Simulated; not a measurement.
This concerns the energy change from cell B to cell A (2 N taken out, 2 H + O put in, in a slab cell with nine atoms a plane). Reaction: cell B + H2O (gas) → cell A + N2 (gas). The sign is products less reactants.

Cell A: a slab of C (diamond, Fd-3m) cut along (111), 66 atoms, hexagonal cell of 7.55 Å (49.3 Å²), symmetry P1 within 0.02 Å, 8.5 Å thick under 16 Å of vacuum, in-plane vectors held at the crystal's; planes from bottom to top: H9 | C9 × 4 | C18 | H | HO, its two faces unlike (dipole correction applied); added, foreign or displaced atoms, above the top plane and below the bottom plane: nine times H bound to 1 C at 1.11 Å; H2O with no bond to the solid, its nearest contact H···C 2.31 Å; spin state with PBE: moments up on 7 and down on 2 atoms, net moment 5.0 μB a cell, k-point mesh 4×4×1.
```xyz
66
Lattice="7.5455 0.0000 0.0000 3.7728 6.5346 0.0000 0.0000 0.0000 24.1108" Properties=species:S:1:pos:R:3 pbc="T T T"
C      0.0299     0.0057     9.0993
C      2.5459     0.0058     9.1034
C      5.0599     0.0056     9.1039
C      1.2879     2.1847     9.1037
C      3.8029     2.1840     9.1060
C      6.3181     2.1845     9.1037
C      2.5448     4.3617     9.1039
C      5.0610     4.3618     9.1035
C      7.5758     4.3623     9.1044
C      1.2876     0.7318     9.5843
C      3.8029     0.7317     9.5898
C      6.3179     0.7319     9.5848
C      2.5453     2.9102     9.5900
C      5.0607     2.9101     9.5893
C      7.5758     2.9109     9.5889
C      3.8029     5.0880     9.5846
C      6.3188     5.0882     9.5886
C      8.8327     5.0879     9.5894
C      1.2865     0.7314    11.1437
C      3.8027     0.7325    11.1512
C      6.3189     0.7313    11.1444
C      2.5458     2.9094    11.1515
C      5.0603     2.9097    11.1505
C      7.5758     2.9102    11.1497
C      3.8029     5.0892    11.1443
C      6.3181     5.0886    11.1492
C      8.8333     5.0883    11.1505
C      7.5753     1.4563    11.6347
C      2.5440     1.4572    11.6394
C      5.0612     1.4579    11.6400
C      8.8330     3.6364    11.6432
C      3.8040     3.6365    11.6395
C      6.3182     3.6368    11.6416
C     10.0922     5.8151    11.6354
C      5.0588     5.8150    11.6341
C      7.5757     5.8141    11.6429
C      7.5751     1.4573    13.2789
C      2.5449     1.4580    13.2880
C      5.0587     1.4584    13.2894
C      8.8329     3.6359    13.2914
C      3.8019     3.6340    13.2887
C      6.3183     3.6363    13.2828
C     10.0908     5.8145    13.2798
C      5.0593     5.8153    13.2774
C      7.5753     5.8142    13.2903
C      0.0295     0.0060    13.6311
C      2.5422     0.0070    13.6354
C      5.0624     0.0072    13.6367
C      1.2869     2.1808    13.6359
C      3.8011     2.1832    13.6109
C      6.3175     2.1809    13.6358
C      2.5472     4.3635    13.6366
C      5.0572     4.3642    13.6357
C      7.5750     4.3618    13.6215
H      0.0295     0.0054     7.9903
H      2.5492     0.0044     7.9947
H      5.0569     0.0037     7.9952
H      1.2883     2.1884     7.9950
H      3.8025     2.1839     7.9978
H      6.3182     2.1878     7.9950
H      2.5417     4.3600     7.9953
H      5.0637     4.3602     7.9949
H      7.5762     4.3624     7.9959
O      4.6765     3.0412    16.4287
H      5.5279     2.5822    16.5145
H      4.8859     3.8152    15.8722
```

Cell B: a slab of C (diamond, Fd-3m) cut along (111), 65 atoms, hexagonal cell of 7.55 Å (49.3 Å²), symmetry P1 within 0.02 Å, 8.6 Å thick under 15 Å of vacuum, in-plane vectors held at the crystal's; planes from bottom to top: H9 | C9 × 4 | C18 | N2, its two faces unlike (dipole correction applied); added, foreign or displaced atoms, above the top plane and below the bottom plane: nine times H bound to 1 C at 1.11 Å; N2 with no bond to the solid, its nearest contact N···C 2.87 Å; spin state with PBE: moments up on 8 and down on 1 atoms, net moment 7.0 μB a cell, k-point mesh 4×4×1.
```
C54H9N2
1.0
    7.54550     0.00000     0.00000
    3.77275     6.53459     0.00000
    0.00000     0.00000    24.11083
C H N
54 9 2
Cartesian
 -0.02844  -0.03218   9.09438
  2.48685  -0.03260   9.09703
  5.00200  -0.03266   9.09650
  1.22864   2.14631   9.09671
  3.74478   2.14611   9.09519
  6.26003   2.14651   9.09748
  2.48635   4.32429   9.09626
  5.00264   4.32444   9.09748
  7.51708   4.32429   9.10055
  1.22876   0.69381   9.57926
  3.74454   0.69362   9.57905
  6.25980   0.69373   9.57949
  2.48652   2.87197   9.57867
  5.00279   2.87256   9.58048
  7.51704   2.87261   9.58416
  3.74427   5.05053   9.57926
  6.25991   5.05015   9.58420
  8.77457   5.05012   9.58324
  1.22887   0.69381  11.13950
  3.74460   0.69505  11.13993
  6.25960   0.69370  11.13982
  2.48788   2.87100  11.13936
  5.00112   2.87165  11.14184
  7.51772   2.87188  11.14694
  3.74415   5.05009  11.13933
  6.25952   5.05114  11.14688
  8.77525   5.05022  11.14544
  7.51698   1.41859  11.63211
  2.48729   1.41982  11.62865
  5.00144   1.42009  11.62927
  8.77667   3.59690  11.63488
  3.74384   3.59685  11.62866
  6.25948   3.59885  11.63669
 10.03330   5.77669  11.63176
  5.00049   5.77714  11.63169
  7.51752   5.77808  11.63517
  7.51686   1.41907  13.27894
  2.48687   1.41884  13.27754
  5.00132   1.41941  13.27805
  8.77533   3.59698  13.28678
  3.74410   3.59652  13.27671
  6.25994   3.59826  13.29534
 10.03256   5.77556  13.27880
  5.00138   5.77502  13.27670
  7.51766   5.77533  13.28662
 -0.02833  -0.03313  13.63068
  2.48673  -0.03132  13.63119
  5.00226  -0.03061  13.63168
  1.23128   2.14378  13.63167
  3.74400   2.14491  13.62882
  6.25666   2.14343  13.63288
  2.48915   4.32237  13.63161
  4.99841   4.32121  13.62940
  7.51894   4.32297  13.60762
 -0.02870  -0.03210   7.98519
  2.48636  -0.03654   7.98821
  5.00266  -0.03573   7.98757
  1.22456   2.14789   7.98785
  3.74632   2.14675   7.98628
  6.26265   2.14834   7.98872
  2.48386   4.32639   7.98737
  5.00561   4.32574   7.98873
  7.51649   4.32404   7.99228
  6.00604   4.28076  16.61960
  7.09617   4.29935  16.44244
```

Reference: an isolated N2 molecule (singlet) in a box of 11 × 11 × 13 Å.

Reference: an isolated H2O molecule (singlet) in a box of 11 × 13 × 13 Å.

All numbers come from an electronic-structure code, plane waves with PAW, its PAW set soft_1, cutoff 420 eV, 500 eV for r2SCAN. The structures are at rest with PBE+D3(BJ), within the held lattices; other levels are single points on them. HSE06 runs on coarser k-point meshes, mended by the PBE difference between the two meshes. Neutral cells; Fermi-Dirac smearing of at most 0.05 eV in the solids, energies taken to zero width. The lattices are those relaxed with PBE+D3(BJ), so at other levels the solids can be strained, which adds to the spread. Larger cells are relaxed from a start prepared with the learned potential CHGNet, on a coarser mesh till forces fall under 0.03 eV/Å, which some starts already meet. A dispersion term (D3(BJ), or D4 for r2SCAN) was computed beside these levels and is taken off wherever the name lacks it. Space groups of crystals are read within 0.01 Å. Static lattices, no vibrational contributions. Cells are local rest points, mostly with their start's symmetry. Spin states are those reached from the starting moments, not proven ground states. No correction for cell size.

### Question
Estimate the value that r2SCAN returns for this input.

### Answer
0.07 eV, for cell B + H2O (gas) → cell A + N2 (gas).

### Question
What do the other levels give, and how wide is the spread?

### Answer
```tsv
Functional	value (eV)	less r2SCAN
PBE	0.00	-0.07
PBE+D3(BJ)	0.02	-0.05
r2SCAN+D4	0.08	0.01
HSE06	0.06	-0.01
```

The levels shown span 0.08 eV, from PBE (0.00) to r2SCAN+D4 (0.08).
